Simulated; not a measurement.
Cr3GeN: response to strain

Take Cr₃GeN (space group P-42_1m, No. 113; a = 5.236 Å, c = 3.941 Å; ferrimagnetic) as the base. Axes: x, y, z lie along a, b, c of the conventional cell.

Strains are applied to the cell and any free atomic positions relax; under stress the whole cell relaxes.

Method: PBEsol, no SOC.

| variant | magnetic state | space group | shortest interatomic distance |
|---|---|---|---|
| base | ferrimagnetic | P-42_1m (No. 113) | 1.903 Å |
| isotropic strain −1.43 % | [?] | P-42_1m (No. 113) | 1.877 Å |
| uniaxial strain ε_xx = −2.09 % | weakly magnetic (sensitive to the mesh) | P2_12_12 (No. 18) | [?] |
| uniaxial stress, 2 GPa tension along z | ferrimagnetic | P-42_1m (No. 113) | 1.903 Å |

Q: Complete the table.

A: 
- isotropic strain −1.43 %, magnetic state: non-magnetic
- uniaxial strain ε_xx = −2.09 %, shortest interatomic distance: 1.886 Å

Other magnetic orders, which the real material may have, were not ruled out. Stability under load was not tested beyond the relaxation. Seeded moments were not kept for isotropic strain −1.43 % and the base.
